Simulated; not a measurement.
Structures of equal composition on the (111) surface of germanium: C on one of 1 surface atoms, Cl on every dangling bond; C on one of 1 atoms under the surface, Cl on every dangling bond. The slabs share one bottom face, and each structure is named by its start. These are constructed structures in small cells; real faces may alloy, dewet or reconstruct in larger ones, and not all known structures of the face are among them. Slabs of about 15 Å, Fermi-Dirac smearing of 0.025 eV. Bottom of the slabs: built like the top, H on every dangling bond, free. Relaxed from the named starts with such symmetry as they have, on meshes of like density; energies extrapolated to zero smearing; spin only where a row says so; no spin-orbit coupling, no U. Brackets mark spin-polarised runs, whose order is one that fits the cell.

Level of theory: PBE (plane waves to 420 eV, PAW).

### Question
Order them by energy per 1x1 cell (lowest first) at the level PBE.

### Answer
C on one of 1 atoms under the surface, Cl on every dangling bond (0.000 eV (1 C–Ge bonds formed), no gap on the mesh), C on one of 1 surface atoms, Cl on every dangling bond (0.740 eV, no gap on the mesh)
